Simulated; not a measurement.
Step 1 of the relaxation of Pt on the Mo site in bcc Mo, charge 0: positions (Å) and forces (eV/Å). Level of theory: PBE, PAW (plane waves to 420 eV). 4×4×4 shifted k-points, no spin polarisation. The relaxation began from host sites. No random moves were made, so the site's symmetry is held.

```
54
Lattice="9.4825 0.0000 0.0000 0.0000 9.4825 0.0000 0.0000 0.0000 9.4825" Properties=species:S:1:pos:R:3:forces:R:3 pbc="T T T"
Pt     0.0000     0.0000     0.0000    0.0000    0.0000    0.0000
Mo     1.5804     1.5804     1.5804    0.4865    0.4865    0.4865
Mo     0.0000     0.0000     3.1608    0.0000    0.0000   -0.3717
Mo     1.5804     1.5804     4.7412    0.0438    0.0438    0.0000
Mo     0.0000     0.0000     6.3216    0.0000    0.0000    0.3717
Mo     1.5804     1.5804     7.9020    0.4865    0.4865   -0.4865
Mo     0.0000     3.1608     0.0000    0.0000   -0.3717    0.0000
Mo     1.5804     4.7412     1.5804    0.0438    0.0000    0.0438
Mo     0.0000     3.1608     3.1608    0.0000   -0.1009   -0.1009
Mo     1.5804     4.7412     4.7412   -0.0257    0.0000    0.0000
Mo     0.0000     3.1608     6.3216    0.0000   -0.1009    0.1009
Mo     1.5804     4.7412     7.9020    0.0438    0.0000   -0.0438
Mo     0.0000     6.3216     0.0000    0.0000    0.3717    0.0000
Mo     1.5804     7.9020     1.5804    0.4865   -0.4865    0.4865
Mo     0.0000     6.3216     3.1608    0.0000    0.1009   -0.1009
Mo     1.5804     7.9020     4.7412    0.0438   -0.0438    0.0000
Mo     0.0000     6.3216     6.3216    0.0000    0.1009    0.1009
Mo     1.5804     7.9020     7.9020    0.4865   -0.4865   -0.4865
Mo     3.1608     0.0000     0.0000   -0.3717    0.0000    0.0000
Mo     4.7412     1.5804     1.5804    0.0000    0.0438    0.0438
Mo     3.1608     0.0000     3.1608   -0.1009    0.0000   -0.1009
Mo     4.7412     1.5804     4.7412    0.0000   -0.0257    0.0000
Mo     3.1608     0.0000     6.3216   -0.1009    0.0000    0.1009
Mo     4.7412     1.5804     7.9020    0.0000    0.0438   -0.0438
Mo     3.1608     3.1608     0.0000   -0.1009   -0.1009    0.0000
Mo     4.7412     4.7412     1.5804    0.0000    0.0000   -0.0257
Mo     3.1608     3.1608     3.1608    0.0416    0.0416    0.0416
Mo     4.7412     4.7412     4.7412    0.0000    0.0000    0.0000
Mo     3.1608     3.1608     6.3216    0.0416    0.0416   -0.0416
Mo     4.7412     4.7412     7.9020    0.0000    0.0000    0.0257
Mo     3.1608     6.3216     0.0000   -0.1009    0.1009    0.0000
Mo     4.7412     7.9020     1.5804    0.0000   -0.0438    0.0438
Mo     3.1608     6.3216     3.1608    0.0416   -0.0416    0.0416
Mo     4.7412     7.9020     4.7412    0.0000    0.0257    0.0000
Mo     3.1608     6.3216     6.3216    0.0416   -0.0416   -0.0416
Mo     4.7412     7.9020     7.9020    0.0000   -0.0438   -0.0438
Mo     6.3216     0.0000     0.0000    0.3717    0.0000    0.0000
Mo     7.9020     1.5804     1.5804   -0.4865    0.4865    0.4865
Mo     6.3216     0.0000     3.1608    0.1009    0.0000   -0.1009
Mo     7.9020     1.5804     4.7412   -0.0438    0.0438    0.0000
Mo     6.3216     0.0000     6.3216    0.1009    0.0000    0.1009
Mo     7.9020     1.5804     7.9020   -0.4865    0.4865   -0.4865
Mo     6.3216     3.1608     0.0000    0.1009   -0.1009    0.0000
Mo     7.9020     4.7412     1.5804   -0.0438    0.0000    0.0438
Mo     6.3216     3.1608     3.1608   -0.0416    0.0416    0.0416
Mo     7.9020     4.7412     4.7412    0.0257    0.0000    0.0000
Mo     6.3216     3.1608     6.3216   -0.0416    0.0416   -0.0416
Mo     7.9020     4.7412     7.9020   -0.0438    0.0000   -0.0438
Mo     6.3216     6.3216     0.0000    0.1009    0.1009    0.0000
Mo     7.9020     7.9020     1.5804   -0.4865   -0.4865    0.4865
Mo     6.3216     6.3216     3.1608   -0.0416   -0.0416    0.0416
Mo     7.9020     7.9020     4.7412   -0.0438   -0.0438    0.0000
Mo     6.3216     6.3216     6.3216   -0.0416   -0.0416   -0.0416
Mo     7.9020     7.9020     7.9020   -0.4865   -0.4865   -0.4865
```

The cell's energy here lies 0.21 eV above the relaxed end, reached after 5 steps.
